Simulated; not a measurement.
composition Si15B, cell Si60B4, held well above this temperature first [in the run: it was liquid; mean temperature 2284 K (target 2340 K)]; MD at a mean temperature of 2284 K and a mean pressure of -0.2 GPa, 6.1 ps sampled (in preparation the cell's shape was held), k-points: one point, (1/4, 1/4, 1/4), no spin polarisation or spin-orbit coupling.

Prepared at the same level. The solute's share, one atom in sixteen, is far above doping levels in devices. With only four B atoms in the cell and a short run, the height of the B-B peak and the B-B-Si angles rest on few B-B pairs and are rough. On the run's last frame a denser k-mesh moved the forces by 0.094 eV/Å rms, the static pressure by 0.06 GPa and the free energy by 3 meV/atom, which is about how far such values are converged. Warnings of the run: stress scf threshold loose, symmetry auto disabled.

Q: What is the computed first peak of g(B-B); coordination of B (bonds up to B-B 2.42, B-Si 2.90 Å); Si-B-Si angle; B-B-Si angle (unnamed code with PBE)?

A: 
- first peak of g(B-B) = 1.74 Å, height 15.9
- coordination of B (bonds up to B-B 2.42, B-Si 2.90 Å) = 5.3 (5-fold 38 %, 6-fold 30 %, 4-fold 20 %)
- Si-B-Si angle = mean 103°, spread 29°, most frequent near 92°
- B-B-Si angle = mean 100°, spread 32°, most frequent near 64°
